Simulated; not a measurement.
Input and output of a self-consistent single point for LaTl3 (Pm-3m, 4 atoms in the cell) (unnamed code).

Computed with PBEsol, PAW files made with PBE (plane waves; the unnamed code).

```
LaTl3
1.0
    4.91883     0.00000     0.00000
    0.00000     4.91883     0.00000
    0.00000     0.00000     4.91883
La Tl
1 3
Cartesian
  0.00000   0.00000   0.00000
  0.00000   2.45941   2.45941
  2.45941   0.00000   2.45941
  2.45941   2.45941   0.00000
```

Reference input (self-consistent single point, DFT, LDA (PW92), plane waves, PAW files made with PBE): basis.ecutwfc = 420 eV; kpoints.mp_grid.grid = 9 9 9; hamiltonian.xc = lda; hamiltonian.pseudopotentials = {kind: paw} (the program's default PAW files); scf.occupations.method = fermi_dirac; scf.occupations.width = 0.136 eV. This run's input differs from it in these lines:

Unnamed-code input:
```diff
@@ -15,3 +15,3 @@
 hamiltonian:
-  xc: lda
+  xc: pbesol
   pseudopotentials: { paw: { folder: ./paw }, kind: paw }
```

Output (repeated stretches shortened):

```
SCF iter   1: F=—  HF=-40057.387893 eV  |F-HF|=—  |Δ(HF+E_count)|=         —  Δρ=3.72e-2  dr2=5.39e0  ethr=3.10e-3  ⟨swp⟩=5.9  Hψ=9615  notcnv=0
all-band conjugate gradients solve this SCF's bands
automatic band count: the SCF goes on with 37 bands, as 31 were too few: the levels above may hold too much charge
preconditioner: auto → Kerker (q_TF=auto, 2.361 Å⁻¹)
SCF iter   2: F=—  HF=-40056.513062 eV  |F-HF|=—  |Δ(HF+E_count)|=   8.75e-1  Δρ=2.09e-2  dr2=1.91e0  ethr=3.10e-3  ⟨swp⟩=2.9  Hψ=2509  notcnv=0
   [... lines left out ...]
SCF iter   5: F=—  HF=-40056.059833 eV  |F-HF|=—  |Δ(HF+E_count)|=   1.74e-3  Δρ=2.96e-4  dr2=1.54e-4  ethr=1.30e-5  ⟨swp⟩=2.0  Hψ=2480  notcnv=0
SCF iter   6: F=—  HF=-40056.059837 eV  |F-HF|=—  |Δ(HF+E_count)|=   3.97e-6  Δρ=9.32e-5  dr2=1.26e-5  ethr=3.08e-7  ⟨swp⟩=2.1  Hψ=2214  notcnv=0
SCF iter   7: F=—  HF=-40056.059839 eV  |F-HF|=—  |Δ(HF+E_count)|=   2.31e-6  Δρ=2.07e-5  dr2=1.09e-6  ethr=2.52e-8  ⟨swp⟩=2.0  Hψ=2195  notcnv=0
SCF iter   8: F=-40056.059839 eV  HF=-40056.059839 eV  |F-HF|=1.68e-8  |Δ(HF+E_count)|=   6.67e-8  Δρ=4.52e-6  dr2=4.06e-8  ethr=2.00e-10  ⟨swp⟩=6.2  Hψ=5836  notcnv=0
SCF 1 converged in 8 iterations: F = -40056.059839 eV  dr2 = 4.06e-8
Free energy (F): -40056.059839 eV
Internal energy: -40055.906713 eV  (E = F + TS)
E sigma→0 (E₀):  -40055.983276 eV
Entropy (-TS):   -0.153126 eV (-38.282 meV/atom)
Fermi energy:    10.887292 eV
--- Forces (eV/Å), atoms counted from 1 ---
  atom   1  La    -0.00000000    -0.00000000     0.00000000
   [... zero for the other atoms too ...]
--- Stress (GPa, compression-positive) ---
       -3.291183       0.000000       0.000000
       -0.000000      -3.291183       0.000000
        0.000000       0.000000      -3.291183
  P = ⅓ Tr σ = -3.2912 GPa (-32.912 kbar)
  The stress holds the Pulay correction. Without it, at fixed plane waves, as pw.x and ABINIT print it: P = -3.3028 GPa
```

The run converged in 8 iterations. Against the reference run the pressure goes from -4.97 to -3.29 GPa.

The starting cell comes from a database of computed structures (which also holds hypothetical and non-ambient phases and stackings), without a prior relaxation at this level. Its lattice was rescaled by a random factor within 2.5 % of one. With a pressure of about -3 GPa the cell is away from its equilibrium volume at this level. The unnamed code's pressure includes its estimate of the finite-basis (Pulay) stress.
